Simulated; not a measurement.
# Defect calculation: P on the Si site + 1 H in silicon

Method: PBE, PAW (plane waves to 420 eV). A 2×2×2 supercell of 64 sites was used; the energies come from a 2×2×2 shifted sampling of its zone. Sites at the start: the Si site; H antibonding at the dopant. Finite-size correction: monopole term and site-potential alignment. Dielectric constants: PBE linear response of the host. Host gap at this level: 0.61 eV. Finite-size and sampling errors can reach tenths of an eV here. The semilocal functional narrows the gap, so deep levels can fall outside it. Spin–orbit coupling is left out. Each state is the lowest found from its start.

Formation energies E_f are given with the Fermi level at the valence-band maximum. Chemical conditions: impurity bounded by its compound with the host (Δμ(Si) = 0.00 eV, Δμ(P) = -0.23 eV, Δμ(H) = 0.00 eV, bounded by SiP2 (Pbam); H taken from its element, since no compound that bounds it was computed at this level; only phases computed here count, gases as isolated molecules at 0 K). Reference phases: H: H2 molecule in a box, P: black phosphorus, Si: silicon.

```tsv
charge	moment (μB)	point group	largest move off a lattice site (Å)	image correction with alignment (eV)	E_f, impurity bounded by its compound with the host (eV)
0	not spin-polarised	C3v	0.41	0.00	1.43
−1†	quenched	–	0.41	0.08	–
```

† Not settled in this cell, so no level is given: charge −1: a level filled in part, carriers not clearly localised, level within 0.1 eV of a band edge or past it.

Point groups are those of the whole cell at tolerances of 0.03 and 0.1 Å ("near" where only the looser one holds); none is given for unsettled states.

Starting moments that weren't kept: charge −1 began with 1 μB and ended with 0.0.

Not the lowest form: the same atoms on another site or from another start ended lower, by 0.44 eV at charge 0; by roughly 0.4 eV at charge −1, where neither state is settled.
